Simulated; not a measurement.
Functionals compared on O on the 1x1 (110) surface of 3C silicon carbide (cut with top plane C + Si), one in a 2x2 cell, started at the site 'bridge C-Si (span 3.9 Å)', in the program (plane waves, PAW). The structure was relaxed with PBE; the other rows are single points on it, each with its references at the same level. Cutoff 420 eV (500 eV for r2SCAN).

Slab: 49 atoms, 7.7 Å thick at the start under the adsorbate (thin: gaps and levels are the slab's own); k 3x3x1, smearing 0.01 eV, dipole-corrected; 24 atoms held, the rest relaxed; no symmetry held; spin-polarised, no spin-orbit, no U, no dispersion correction. The starting moment vanished. At the end it is bonded to C. In PBE it is, or lies within 0.03 eV of, the lowest of the starts that converged. These notes are the PBE run's. RPBE: The program's check for a lower electronic state was not made. r2SCAN: The program's check for a lower electronic state was not made. Adsorption energies are against ½ O2(g). A negative adsorption energy means that the adsorbate is more stable on the surface than in its reference.

| functional | adsorption energy (eV) | magnetic moment of the cell (μB) | rough cost of the single point |
|---|---|---|---|
| PBE | -1.86 | 0.00 | – |
| RPBE | -1.65 | 0.00 | roughly 13 core-minutes |
| r2SCAN | -1.71 | 0.00 | roughly 27 core-minutes |

The program is a quantum-chemistry and plane-wave code.
